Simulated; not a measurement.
Faces of rock-salt CdO in 1x1 cells, as slabs relaxed from ideal cuts; for each face the lowest of the symmetric, stoichiometric cuts and spin starts that were computed. The slabs keep the symmetry of their cuts; real faces may buckle, or reconstruct in larger cells. No spin-orbit coupling, no Hubbard U.

Calculation: PBE (plane waves to 420 eV, PAW).

| face | cell area (Å²) | outermost plane spacing of the ideal cut (Å) | γ unrelaxed (J/m²) | γ relaxed (J/m²) | work function, top face (eV) |
|---|---|---|---|---|---|
| (100) | 11.37 | 2.38 | 0.55 | 0.55 | 4.91 |
| (110) | 16.08 | 1.69 | 1.25 | 1.16 | 4.91 |
| (210) | 25.42 | 1.07 | 0.99 | (withheld) | 4.92 |
| (211) | 27.84 | 0.97 | 1.86 | 1.37 | 4.76 |
| (221) (8 Cd–O bonds broke) | 34.10 | 0.79 | 2.00 | (withheld) | (withheld) |

Task: Some entries are withheld; supply them.

Result: 
- (210), γ relaxed (J/m²): 0.84
- (221) (8 Cd–O bonds broke), γ relaxed (J/m²): 1.13
- (221) (8 Cd–O bonds broke), work function, top face (eV): 5.39
